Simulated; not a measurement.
Symmetric slabs, relaxed from ideal cuts in 1x1 cells, of elemental solids: surface energy (J/m²) by functional, in the program (plane waves, PAW). All structures are PBE's; the other columns are single points with references at the same level. No spin-orbit coupling, Hubbard U or dispersion.

| system | PBE | LDA | PBEsol | RPBE | r2SCAN |
|---|---|---|---|---|---|
| fcc Ni, ferromagnetic (211), ideal cut with outer spacing 0.72 Å | 2.26 | 2.85 | 2.66 | 2.00 | – |
| hcp Re (10-12), ideal cut with outer spacing 1.09 Å | 3.36 | 3.85 | 3.75 | 3.15 | 3.55 |
| hcp Mg (21-31), ideal cut with outer spacing 0.17 Å | 0.73 | 0.82 | … | 0.67 | 0.82 |
| fcc La (221), ideal cut with outer spacing 0.88 Å | 0.76 | 0.93 | 0.88 | 0.67 | 0.79 |
| hcp Sc (20-21), ideal cut with outer spacing 0.23 Å | 1.23 | … | … | 1.15 | 1.32 |
| hcp Re (21-31), ideal cut with outer spacing 0.15 Å | 3.35 | 3.86 | 3.75 | 3.13 | 3.54 |
| hcp Ti (20-21), ideal cut with outer spacing 0.20 Å | 2.00 | 2.22 | 2.17 | … | 2.20 |
| hcp Be (21-31), ideal cut with outer spacing 0.12 Å | 2.32 | 2.59 | 2.50 | 2.17 | 2.40 |
| bcc V (211), ideal cut with outer spacing 1.22 Å | 2.71 | 3.01 | 2.95 | 2.55 | … |
| hcp Sc (11-22), ideal cut with outer spacing 1.40 Å | 1.34 | 1.48 | … | 1.25 | 1.43 |
| fcc Pb (211), ideal cut with outer spacing 1.03 Å | 0.32 | 0.48 | 0.43 | 0.22 | 0.34 |
| fcc Ag (221), ideal cut with outer spacing 0.69 Å | 0.83 | 1.27 | 1.11 | 0.62 | 1.02 |

### Question
Some entries are withheld; supply them.

### Answer

- hcp Mg (21-31), ideal cut with outer spacing 0.17 Å, PBEsol: 0.81
- hcp Sc (20-21), ideal cut with outer spacing 0.23 Å, LDA: 1.37
- hcp Sc (20-21), ideal cut with outer spacing 0.23 Å, PBEsol: 1.33
- hcp Ti (20-21), ideal cut with outer spacing 0.20 Å, RPBE: 1.88
- bcc V (211), ideal cut with outer spacing 1.22 Å, r2SCAN: 2.94
- hcp Sc (11-22), ideal cut with outer spacing 1.40 Å, PBEsol: 1.44

The rows are a random draw from the class, without slabs that broke up, higher cuts of a face and adsorbates that left their site. Mean shift from PBE over these rows: LDA 0.29 J/m² (from 0.09 to 0.60, 12 rows); PBEsol 0.21 J/m² (from 0.08 to 0.40, 12 rows); RPBE -0.15 J/m² (from -0.26 to -0.06, 12 rows); r2SCAN 0.13 J/m² (from 0.02 to 0.23, 11 rows).

The program is a quantum-chemistry and plane-wave code.
